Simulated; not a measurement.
Co_Ga in metastable zinc-blende GaN: one set of geometries, relaxed with PBE, evaluated (PAW, plane waves to 420 eV, 500 eV under r2SCAN) with PBE, r2SCAN.

Details: 64-site cell; 2×2×2 shifted k-points; start: the Ga site; charged states image-corrected; no Hubbard U; finite-size errors of tenths of an eV.

| quantity | PBE | r2SCAN |
|---|---|---|
| host gap (eV) | 1.54 | 1.94 |
| neutral formation energy against hcp Co, ferromagnetic, alpha gallium (eV) | 2.95 | 2.68 |
| largest moment on one atom at charge 0 (μB) | 2.51 | 2.68 |

PBE narrows the gap by 0.40 eV against r2SCAN, the highest level run.

The program is a quantum-chemistry and plane-wave code.
